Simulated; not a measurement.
AlB2-type AlB2 was calculated with PBEsol (plane waves, PAW).

Numerical settings: plane-wave cutoff 520 eV, 24×24×18 k mesh (along the axes of the cell as run), Fermi–Dirac smearing 0.05 eV, scalar-relativistic PAW data made under PBE.

Energies at three volumes about the minimum:

```json
[
 {"V (Å³/atom)": "8.300", "E − E_lowest (meV/atom)": "2.02"},
 {"V (Å³/atom)": "8.469", "E − E_lowest (meV/atom)": "0.00"},
 {"V (Å³/atom)": "8.639", "E − E_lowest (meV/atom)": "1.89"}
]
```

Task: Fit a parabola by hand: where is the minimum, and what is the bulk modulus?

Result: Slopes: (0.00 − 2.02)/(8.469 − 8.300) = -11.953 and (1.89 − 0.00)/(8.639 − 8.469) = 11.118 meV/Å³. Curvature E″ = 2 × (11.118 − (-11.953))/(8.639 − 8.300) = 136.112 meV/Å⁶. From the middle of the first interval, the slope vanishes at V0 = 8.3845 − (-11.953)/136.112 = 8.472 Å³/atom. B = V0 E″ = 8.472 × 136.112 meV/Å³ × 0.1602 GPa per meV/Å³ = 185 GPa. The full Birch–Murnaghan fit to all volumes gives V0 = 8.469 Å³/atom and B0 = 184 GPa.

Shape and atoms are relaxed at each volume.

Measured, for comparison: bulk modulus 170 ± 1 GPa (300 K, no zero-point or thermal correction, Al-deficient sample, Al0.89B2; as tabulated in Loa et al. (2002), arXiv:cond-mat/0206051). Computed (rounded) less measured: bulk modulus +8 %. A static lattice is as a rule a little smaller and stiffer than an uncorrected measurement, which narrows the difference in the bulk modulus and would widen misses of the other sign.

Note: the bulk modulus comes from volumes at which shape and atoms were relaxed.
